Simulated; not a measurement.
Take ZrSe2 in the CdI2 type structure (space group P-3m1, No. 164; a = 3.660 Å, c = 5.841 Å; layered, stacked along the Cartesian z axis; relaxed with 0.1 eV smearing) as the base. Axes: x lies along a and z along c of the hexagonal cell.

Level of theory: PBEsol-D3(BJ), PAW, 420 eV (no spin-orbit coupling).

Base values:

* **Pressure**: 0.0 GPa

It is then changed as follows: biaxial strain −2.00 %, plane normal [001], relaxed out of plane (Cartesian); in-plane vectors clamped, the third vector and the atoms free.

Task: What does the calculation give for the out-of-plane strain and pressure after the change?

Result: The out-of-plane strain amounts to +0.81 %; the pressure (mean of the normal stresses, compression positive) goes from zero to 1.8 GPa.

No phonon test of stability was made. All final runs are without spin polarisation.
